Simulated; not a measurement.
Ga on the Sn site in rutile SnO2 (start: the Sn site; 72-site cell, 2×2×2 shifted sampling), O-rich (Δμ(Sn) = -4.88 eV, Δμ(Ga) = -4.56 eV, bounded by beta Ga2O3; only phases computed here count, gases as isolated molecules at 0 K). Method: PBE, PAW (plane waves to 420 eV). In charge state −1 (not spin-polarised) the formation energy is 1.37 eV with the Fermi level at the valence-band maximum; take the Fermi level 0.30 eV above it, where this charge is the stable one. The crystal has 2.65 × 10^22 Sn sites per cm³.

Task: Estimate the equilibrium concentration at 1100 K in the dilute limit, leaving out vibrational entropy and degeneracy.

Result: E_f = 1.37 + (−1)(0.3) = 1.07 eV; kT = 0.0948 eV; c = N exp(−E_f / kT) = 2.65 × 10^22 × exp(−11.3) ≈ 3 × 10^17 cm^-3. An error of 0.2 eV in E_f moves this by a factor of 8.
